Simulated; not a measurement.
# Worked example: self-consistent single point of GaAs (R3m, 2 atoms in the cell) in the unnamed code

Method of the run: PBEsol, default PAW files made with PBE (plane waves; the unnamed code).

Input as run:

Unnamed-code input:
```yaml
crystal:
  lattice:
    - [0.000000, 2.839125, 2.839125]
    - [2.839125, 0.000000, 2.839125]
    - [2.839125, 2.839125, 0.000000]
  atoms:
    - { symbol: Ga, position: [0.005084, 0.005084, 0.005084] }
    - { symbol: As, position: [0.250000, 0.250000, 0.250000] }
basis:
  ecutwfc: 30.9 Ry
kpoints:
  mp_grid: { grid: [8, 8, 8] }
hamiltonian:
  xc: pbesol
  pseudopotentials: { kind: paw }
scf:
  occupations: { method: fermi_dirac, width: 0.0015 Ry }
output:
  forces: true
  eigenvalues: true
  stress: true
```

Log, with long lists cut:

```
WARN dft: RAYON_NUM_THREADS=1 ignored (pool sized by the plan → 1); use --threads N
Pseudopotentials: kind: paw
Pseudopotential: Ga, paw, valence charge 13
Pseudopotential: As, paw, valence charge 15
Crystal: 2 atoms, lattice volume = 45.770 Å³
Basis set: ecut = 420.4159175005146 eV, 893 PW (Γ), exchange–correlation on 54×54×54 points (8 copies of the dense FFT grid, shifted against one another)
Bands: 18, of which v1, the nominal top of the filled ones, is band 14 counted from 1 (13 counted from 0)
Symmetry: 6 space group operations
Space group: R3m (ITA 160), of the structure as read, at distance tolerance 3.6e-5 Å
k-points: 65 of 512 (time reversal used)
PAW frozen core: Ga, regenerated for the run's functional, and the local potential with it
PAW frozen core: As, regenerated for the run's functional, and the local potential with it
Initial density: superposition of atomic densities (neutral atoms: chi_scale 0, normalization atom), corrected by the library's trained network
Initial wavefunctions: pseudopotential atomic-orbital guess
Eigensolver: davidson
Functional: x = pbesol(κ = 0.804, μ = 0.12345679012345678), c = pbesol(β = 0.046)
SCF iter   1: F=—  HF=-8556.844928 eV  |F-HF|=—  |Δ(HF+E_count)|=         —  Δρ=3.24e-3  dr2=7.83e-3  ethr=1.77e-3  ⟨swp⟩=6.0  Hψ=5527  notcnv=0
all-band conjugate gradients solve this SCF's bands
preconditioner: auto → none
SCF iter   2: F=—  HF=-8556.841950 eV  |F-HF|=—  |Δ(HF+E_count)|=   2.98e-3  Δρ=1.13e-3  dr2=5.59e-4  ethr=2.80e-5  ⟨swp⟩=2.1  Hψ=2286  notcnv=0
SCF iter   3: F=—  HF=-8556.841989 eV  |F-HF|=—  |Δ(HF+E_count)|=   3.92e-5  Δρ=4.25e-4  dr2=8.71e-5  ethr=2.00e-6  ⟨swp⟩=2.0  Hψ=1882  notcnv=0
SCF iter   4: F=—  HF=-8556.841989 eV  |F-HF|=—  |Δ(HF+E_count)|=   4.37e-7  Δρ=2.04e-4  dr2=1.21e-5  ethr=3.11e-7  ⟨swp⟩=2.0  Hψ=1755  notcnv=0
SCF iter   5: F=—  HF=-8556.841994 eV  |F-HF|=—  |Δ(HF+E_count)|=   5.66e-6  Δρ=3.68e-5  dr2=3.53e-7  ethr=4.32e-8  ⟨swp⟩=2.0  Hψ=1755  notcnv=0
SCF iter   6: F=-8556.841995 eV  HF=-8556.841995 eV  |F-HF|=6.53e-10  |Δ(HF+E_count)|=   3.48e-7  Δρ=3.39e-6  dr2=3.65e-9  ethr=3.57e-10  ⟨swp⟩=5.0  Hψ=4938  notcnv=0
SCF 1 converged in 6 iterations: F = -8556.841995 eV  dr2 = 3.65e-9
SCF converged after 6 iterations
Free energy (F): -8556.841995 eV
Harris-Foulkes:  -8556.841995 eV  (|F-HF|=6.53e-10)
Internal energy: -8556.841992 eV  (E = F + TS)
E sigma→0 (E₀):  -8556.841993 eV
Entropy (-TS):   -0.000003 eV (-0.001 meV/atom)
Fermi energy:    8.099232 eV
--- Per-component energies (eV) ---
  E_band       = -320.464461
  E_kinetic    = 219.088958
  E_local      = -3938.409318  (includes V_loc(G=0)·N_el)
  E_nonlocal   = -242.275277
  E_hartree    = 1979.505805
  E_xc         = -147.065995
  E_vxc        = -137.200192  (∫ρ·V_xc dr)
  E_paw        = -3742.797060  (= ΣΔE_a)
  E_vpaw       = -180.683455  (= ΣTr[D̂ρ^β])
  E_aug_tail   = -0.000112  (compensation charges beyond the density's cutoff)
  E_ewald      = -2686.718398
  E_core_change = 1.829407  (= ΣΔE_core)
  E_smearing   = -0.000003  (= −TS)
  E_closure    = -0.000000  (closes the sum)
  Σ components = -8556.841995   (vs F -8556.841995, Δ=0.00e0)
--- Forces (eV/Å), atoms counted from 1 ---
  atom   1  Ga    -0.27958907    -0.27958907    -0.27958907
  atom   2  As     0.27958877     0.27958877     0.27958877
  max |Σ_I F_I| component: 2.91e-7 eV/Å
--- Stress (GPa, compression-positive) ---
       -0.631532       0.748174       0.748174
        0.748174      -0.631532       0.748174
        0.748174       0.748174      -0.631532
  P = ⅓ Tr σ = -0.6315 GPa (-6.315 kbar)
  The stress holds the Pulay correction. Without it, at fixed plane waves, as pw.x and ABINIT print it: P = -0.6616 GPa
--- Band table (eV; the first three rows and the last of 65) ---
  k-point 0: bands = ["-27.2827", "-27.2763", "-27.2763", "-27.2670", "-27.2670", "-6.9017", "-6.8888", "-6.8888", "-6.8161", "-6.8161", "-4.7839", "7.6965", "7.9628", "7.9628", "8.2215", "11.5119", "11.5119", "11.7001"]
  k-point 1: bands = ["-27.2826", "-27.2762", "-27.2762", "-27.2670", "-27.2669", "-6.9076", "-6.8924", "-6.8858", "-6.8163", "-6.8162", "-4.6052", "5.9184", "7.5053", "7.7349", "9.3373", "11.8286", "11.9276", "12.0797"]
  k-point 2: bands = ["-27.2823", "-27.2761", "-27.2760", "-27.2669", "-27.2666", "-6.9345", "-6.8862", "-6.8793", "-6.8160", "-6.8154", "-4.1074", "3.7806", "7.0774", "7.3095", "9.1827", "12.2740", "12.5591", "13.6980"]
  k-point 64: bands = ["-27.2825", "-27.2750", "-27.2750", "-27.2671", "-27.2671", "-6.9745", "-6.8682", "-6.8682", "-6.8130", "-6.8130", "-2.9974", "1.0916", "6.7696", "6.7696", "8.8834", "12.5273", "12.5273", "15.5100"]
```

The run converged in 6 iterations.

The starting cell has typed, rounded lattice constants, without a prior relaxation at this level. Its lattice was rescaled by up to half a per cent. One atom was moved a little off its site on purpose. The unnamed code's pressure includes its estimate of the finite-basis (Pulay) stress.
